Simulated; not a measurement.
Take Al in the fcc (Cu type) structure (space group Fm-3m, No. 225) as the base.

```
CELL_PARAMETERS angstrom
      0.00000     1.99599     1.99599
      1.99599     0.00000     1.99599
      1.99599     1.99599     0.00000
ATOMIC_POSITIONS crystal
  Al 0.00000 0.00000 0.00000
```

Cartesian axes are those of the cell as printed.

Method: r2SCAN, PAW, 500 eV (no spin-orbit coupling).

Strains are applied to the cell and any free atomic positions relax; under biaxial strain the out-of-plane vector relaxes too.

One change was made to it. Results:

The energy goes up by 51 meV/atom; the pressure (mean of the normal stresses, compression positive) goes from zero to 7.8 GPa; the shortest interatomic distance shrinks by 0.137 Å (2.823 Å → 2.686 Å).

Question: Which of these changes matches the shifts?
A. isotropic strain −0.62 %
B. biaxial strain −4.86 %, plane normal [111], relaxed out of plane
C. uniaxial strain ε_zz = −1.52 %

Answer: B, biaxial strain −4.86 %, plane normal [111], relaxed out of plane. For comparison, the energy relative to the base in the other runs: uniaxial strain ε_zz = −1.52 % gives +1.4 meV/atom; isotropic strain −0.62 % gives +1.6 meV/atom.

Without a gap, meshes like the base's 20×20×20 leave anisotropic stresses uncertain by several tenths of a GPa, and small strain energies with them. Stability against distortions was not tested.
